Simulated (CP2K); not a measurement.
Several settings converged on Au (Fm-3m, 1 atom in the cell)

```
CELL_PARAMETERS angstrom
      2.87634     0.00000     0.00000
      1.43817     2.49098     0.00000
      1.43817     0.83033     2.34852
ATOMIC_POSITIONS crystal
  Au 0.00000 0.00000 0.00000
```

Base method: PBEsol, GPW, DZVP-MOLOPT-SR-GTH basis, GTH-PBE potentials (GTH_POTENTIALS) run with CP2K.

Base settings: CUTOFF = 500 Ry; REL_CUTOFF = 50 Ry; SMEAR/METHOD = FERMI_DIRAC; ELECTRONIC_TEMPERATURE = 1160.45 K; KPOINTS/SCHEME = MONKHORST-PACK 6 6 6; GAMMA_CENTERED = T; XC_FUNCTIONAL = PBE:PBESOL; Au/BASIS_SET = DZVP-MOLOPT-SR-GTH; Au/POTENTIAL = GTH-PBE-q11; METHOD = GPW.

**The k-point mesh**

Moved along: GAMMA_CENTERED.

The second cell is the first with its lattice scaled by 0.98.

Only quantities that move along the ladder and can be compared are tabulated.

| KPOINTS/SCHEME | free energy less the last step's (meV/atom) | energy of the compressed cell less the first (meV/atom) | pressure (GPa) |
|---|---|---|---|
| MONKHORST-PACK 2 2 2 | 3520.87 | 429.97 | 59.70 |
| MONKHORST-PACK 4 4 4 | 238.73 | 135.11 | 14.08 |
| MONKHORST-PACK 6 6 6 | 90.16 | 126.41 | 12.63 |
| MONKHORST-PACK 7 7 7 | -29.71 | 113.84 | 10.85 |
| MONKHORST-PACK 9 9 9 | 0.00 | 115.29 | 11.05 |

Coarsest KPOINTS/SCHEME that holds the pressure within 1 GPa of the last step, with all finer ones: MONKHORST-PACK 7 7 7; the step before is off by 1.6 GPa.

Coarsest KPOINTS/SCHEME that holds the free energy within 5 meV/atom: not settled: the last two steps still differ by 30 meV/atom, over half the tolerance, so the ladder does not show it.

Coarsest KPOINTS/SCHEME that holds the energy of the compressed cell less the first within 2 meV/atom: not settled: the last two steps still differ by 1.5 meV/atom, over half the tolerance, so the ladder does not show it.

**The k-point mesh at a smearing width of 0.02 eV**

In this ladder: ELECTRONIC_TEMPERATURE = 232.09 K. Moved along: GAMMA_CENTERED.

Only quantities that move along the ladder and can be compared are tabulated.

| KPOINTS/SCHEME | free energy less the last step's (meV/atom) | pressure (GPa) |
|---|---|---|
| MONKHORST-PACK 5 5 5 | -106.31 | 10.55 |
| MONKHORST-PACK 6 6 6 | 80.32 | 12.60 |
| MONKHORST-PACK 7 7 7 | -50.08 | 10.94 |
| MONKHORST-PACK 10 10 10 | 26.11 | 11.63 |
| MONKHORST-PACK 13 13 13 | 0.00 | 10.85 |

Coarsest KPOINTS/SCHEME that holds the pressure within 1 GPa: not settled: the last two steps still differ by 0.78 GPa, over half the tolerance, so the ladder does not show it.

Coarsest KPOINTS/SCHEME that holds the free energy within 5 meV/atom: not settled: the last two steps still differ by 26 meV/atom, over half the tolerance, so the ladder does not show it.

**The k-point mesh at a smearing width of 0.3 eV**

In this ladder: ELECTRONIC_TEMPERATURE = 3481.36 K. Moved along: GAMMA_CENTERED.

Only quantities that move along the ladder and can be compared are tabulated.

```csv
KPOINTS/SCHEME,free energy less the last step's (meV/atom),pressure (GPa)
MONKHORST-PACK 5 5 5,-109.78,9.87
MONKHORST-PACK 6 6 6,50.10,12.57
MONKHORST-PACK 7 7 7,-31.77,10.80
MONKHORST-PACK 10 10 10,5.63,11.58
MONKHORST-PACK 13 13 13,0.00,11.37
```

Coarsest KPOINTS/SCHEME that holds the free energy within 5 meV/atom: not settled: the last two steps still differ by 5.6 meV/atom, over half the tolerance, so the ladder does not show it.

Coarsest KPOINTS/SCHEME that holds the pressure within 0.5 GPa of the last step, with all finer ones: MONKHORST-PACK 10 10 10; the step before is off by 0.57 GPa.

On the base run: the starting cell has typed, rounded lattice constants, without a prior relaxation at this level. Its lattice was rescaled by up to half a per cent. Values carry the incompleteness of an atom-centred basis. The potentials were made for another functional than the one used. In the base run, with a pressure of about 13 GPa the cell is away from its equilibrium volume at this level. Without a gap this mesh is coarse (it stands for a supercell whose shortest vector is 17 Å).
